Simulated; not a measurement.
We consider cubic perovskite CsPbF₃, described by PBEsol (PAW).

Numerical settings: plane-wave cutoff 520 eV, 8×8×8 k mesh, Fermi–Dirac smearing 0.01 eV, scalar-relativistic PAW data made under PBE.

Computed points:

```csv
V (Å³/atom),E − E_lowest (meV/atom),P (GPa)
20.982,12.56,3.20
21.428,5.35,2.00
21.875,1.28,0.94
22.321,0.00,0.00
22.768,1.20,-0.84
23.214,4.60,-1.59
23.660,9.97,-2.25
```

Problem. Fit the third-order Birch–Murnaghan equation and give B0 and B′.

Solution. V0 = 22.320 Å³/atom, B0 = 44.5 GPa, B′ = 4.9 (fit to the energies at full precision).

Note: the relaxation could not lower the start's symmetry, so the cell can be a saddle point above a distorted one.

Spin–orbit coupling is not included; it can shift volumes and moduli of such heavy elements.

Computed values are for the static lattice.

It cost very roughly 110 core-seconds of CPU time.

The program is a first-principles code.
